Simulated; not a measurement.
Abridged output:

```
Relaxation: its limit of steps is 50 (relax.max_steps)
Pseudopotential: Pt, paw, valence charge 18
Crystal: 1 atoms, lattice volume = 15.667 Å³
Basis set: ecut = 420 eV, 331 PW (Γ), exchange–correlation on 40×40×40 points (8 copies of the dense FFT grid, shifted against one another)
Bands: 13, of which v1, the nominal top of the filled ones, is band 9 counted from 1 (8 counted from 0)
Symmetry: 16 space group operations
k-points: 1639 of 21952
Functional: x = pbe(κ = 0.804, μ = 0.2195149727645171), c = pbe(β = 0.06672455060314922)
SCF iter   1: F=—  HF=-12523.044739 eV  |F-HF|=—  |Δ(HF+E_count)|=         —  Δρ=2.98e-3  dr2=2.06e-4  ethr=1.77e-3  ⟨swp⟩=5.0  Hψ=116776  notcnv=0
SCF iter   2: F=—  HF=-12523.045133 eV  |F-HF|=—  |Δ(HF+E_count)|=   3.94e-4  Δρ=1.67e-3  dr2=7.40e-5  ethr=1.14e-6  ⟨swp⟩=2.3  Hψ=47769  notcnv=0
SCF 1 converged in 6 iterations: F = -12523.045306 eV  dr2 = 2.61e-9
relax step   1: F+E_penalty+E_count = -12523.04530561 eV  Δ(F+E_penalty+E_count) = +0.000e0 eV  max|allowed force component| = 0.000e0 eV/Å  Δτ_max = 0.0000 Å  P = -0.002 GPa  Ω = 15.667 Å³  (6 SCF iters, dr2 threshold 1.00e-7 eV, accepted)
[... steps on the carried basis left out ...]
relax step   5: F+E_penalty+E_count = -12523.04212826 eV  Δ(F+E_penalty+E_count) = -2.097e-5 eV  max|allowed force component| = 0.000e0 eV/Å  Δτ_max = 0.0000 Å  P = -1.005 GPa  Ω = 15.738 Å³  stress off target by 7.75e-3 GPa  SCF on the basis re-selected at this cell (its energy is not comparable with the rows above)  (6 SCF iters)
SCF converged after 6 iterations
Free energy (F): -12523.042128 eV
Internal energy: -12522.984592 eV  (E = F + TS)
E sigma→0 (E₀):  -12523.013360 eV
Entropy (-TS):   -0.057536 eV (-57.536 meV/atom)
Fermi energy:    22.111287 eV
--- Forces (eV/Å), atoms counted from 1 ---
  atom   1  Pt     0.00000000     0.00000000     0.00000000
--- Stress (GPa, compression-positive) ---
       -3.007754      -0.000000      -0.000000
       -0.000000      -0.004200      -0.000000
       -0.000000      -0.000000      -0.004200
  P = ⅓ Tr σ = -1.0054 GPa (-10.054 kbar)
--- Relaxed structure (4 steps of the walk, 4 accepted, 1 SCFs on fresh bases) ---
  cell:  # Å, volume = 15.7383 Å³
    - [-1.8340950862783707e-32, 1.9688041806751213, 1.9688041806751213]
    - [2.0301292388268224, -1.605042190362111e-32, 1.9688041806751213]
    - [2.0301292388268224, 1.9688041806751213, 2.2953058704434356e-33]
  atoms:
    - { symbol: Pt, position: [0.0, 0.0, 0.0] }
```

Q: What was computed, and what are the main results?

A: Pt, 1 atom in the cell, with PBE, spin-orbit coupling left out, from a series relaxed to a target (uniaxial stress, 3 GPa tension along x). The last SCF converged to F = -12523.042128 eV, or -12523.0421 eV per atom. The total energy compares only with runs of the same code, potentials and settings.

Load acts through the strain it causes; cell and atoms are relaxed under it. Beyond what the load breaks, stability against distortions was not tested. The final runs are not spin-polarised. The cell was made from Pt in the fcc (Cu type) structure (space group Fm-3m, No. 225) by this change: uniaxial stress, 3 GPa tension along x.

Keys are those of the program.
